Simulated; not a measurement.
**KBr, point defects**

Base system: a 16-atom supercell of KBr in the rock salt structure (space group Fm-3m, No. 225; a = 6.6082 Å) at its relaxed geometry.

One neutral defect a cell, atoms relaxed at fixed cell.

The values are results of an electronic-structure code, r2SCAN, PAW, cutoff 500 eV, no SOC, not measurements.

```csv
case,largest displacement of a host atom from its site in the perfect cell,pressure
perfect supercell,–,0.0 GPa
"Li interstitial (started 2.58 Å from the nearest host atom), symmetric start",0.36 Å,1.2 GPa
Cl on a Br site,[?],[?]
Br vacancy,0.01 Å,0.1 GPa
```

Q: Some entries are withheld; estimate them.

A: 
- Cl on a Br site, largest displacement of a host atom from its site in the perfect cell: 0.05 Å
- Cl on a Br site, pressure: -0.3 GPa

The cell is small, so the values are those of an ordered compound at a high defect concentration; dilute-limit values will differ. The mesh was chosen for an insulator and is coarse for the gapless case. Defects with a symmetric start kept the site's symmetry and may sit on a saddle; the others started slightly shaken. The starting moments died away, wholly or in part, for the Li interstitial, which brings an odd electron; another magnetic solution may exist there. Cl on a Br site is closed-shell, so no moment is expected.
